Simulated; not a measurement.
This concerns the energy of black phosphorus with its layers pulled apart over that with its layers close together. The value is E(A) − E(B), in meV per atom.

A: P (black phosphorus, Cmce), 4 atoms in the cell, strained so that the layers stand far apart: lattice held at the given values, k-point mesh 9×9×7 on the run's own vectors.
```
CELL_PARAMETERS angstrom
      7.51940     0.00000     0.00000
      6.78929     3.23216     0.00000
      0.00000     0.00000     4.37630
ATOMIC_POSITIONS crystal
  P  0.07268 0.07268 0.08047
  P  0.92732 0.92732 0.91953
  P  0.42732 0.42732 0.58047
  P  0.57268 0.57268 0.41953
```

B: P (black phosphorus, Cmce), 4 atoms in the cell, layers at about their normal spacing: lattice held at the given values, k-point mesh 9×9×7 on the run's own vectors.
```xyz
4
Lattice="5.4947 0.0000 0.0000 4.4956 3.1594 0.0000 0.0000 0.0000 4.3763" Properties=species:S:1:pos:R:3 pbc="T T T"
P      1.0239     0.3238     0.3482
P      8.9664     2.8356     4.0281
P      3.9712     1.2559     2.5364
P      6.0191     1.9035     1.8399
```

Computed with an electronic-structure code (plane waves, PAW), its PAW set soft_1, cutoff 420 eV, 500 eV for r2SCAN. The structures are at rest with PBE+D3(BJ), within the held lattices; other levels are single points on them. HSE06 runs on coarser k-point meshes, mended by the PBE difference between the two meshes. Neutral cells; Fermi-Dirac smearing of at most 0.05 eV in the solids, energies taken to zero width. The lattices are those relaxed with PBE+D3(BJ) or held as stated, so at other levels the solids can be strained, which adds to the spread. A dispersion term (D3(BJ), or D4 for r2SCAN) was computed beside these levels and is taken off wherever the name lacks it. Space groups of crystals are read within 0.01 Å. No zero-point or thermal terms.

Question: Estimate the value that r2SCAN returns for this input.

Answer: 29 meV/atom for A less B, so the cell with its layers close together (B) lies lower.

Question: How does the value move with the functional?

Answer: 
| Functional | value (meV/atom) | less r2SCAN |
|---|---|---|
| PBE | 7 | -22 |
| PBE+D3(BJ) | 99 | 70 |
| r2SCAN+D4 | 68 | 39 |
| HSE06 | 8 | -21 |

The levels shown span 92 meV/atom, from PBE (7) to PBE+D3(BJ) (99).

The program is a first-principles code.
